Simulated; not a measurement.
System: antifluorite K2O. Method: revPBE (plane waves, PAW).

Run with plane-wave cutoff 520 eV, 10×10×10 k mesh, Fermi–Dirac smearing 0.01 eV, scalar-relativistic PAW data made under PBE.

The volume scan:

```json
[
 {"V (Å³/atom)": "22.611", "E − E_lowest (meV/atom)": "6.83", "P (GPa)": "1.613"},
 {"V (Å³/atom)": "23.092", "E − E_lowest (meV/atom)": "2.90", "P (GPa)": "1.012"},
 {"V (Å³/atom)": "23.573", "E − E_lowest (meV/atom)": "0.68", "P (GPa)": "0.474"},
 {"V (Å³/atom)": "24.054", "E − E_lowest (meV/atom)": "0.00", "P (GPa)": "-0.009"},
 {"V (Å³/atom)": "24.535", "E − E_lowest (meV/atom)": "0.69", "P (GPa)": "-0.443"},
 {"V (Å³/atom)": "25.016", "E − E_lowest (meV/atom)": "2.62", "P (GPa)": "-0.833"},
 {"V (Å³/atom)": "25.497", "E − E_lowest (meV/atom)": "5.65", "P (GPa)": "-1.182"}
]
```

### Question
Estimate the bulk modulus from the pressures at 23.573 and 24.535 Å³/atom, and compare it with a fit to all energies.

### Answer
B = −V dP/dV. Between V = 23.573 and 24.535 Å³/atom, dP/dV = (-0.443 − (0.474))/(24.535 − 23.573) = -0.953 GPa per Å³/atom; at the midpoint 24.054 Å³/atom this gives B ≈ 22.9 GPa. The third-order Birch–Murnaghan fit gives V0 = 24.044 Å³/atom, B0 = 22.9 GPa, B′ = 4.4, which lies within 1 % of that estimate.

Measured, for comparison: equilibrium volume per atom 22.26 Å³/atom (temperature not stated, no zero-point or thermal correction; as tabulated in Syrotyuk et al. (2015), arXiv:1510.06546). Computed (rounded) less measured: equilibrium volume per atom +8.0 %.

The computed numbers hold no vibrational or temperature effects.
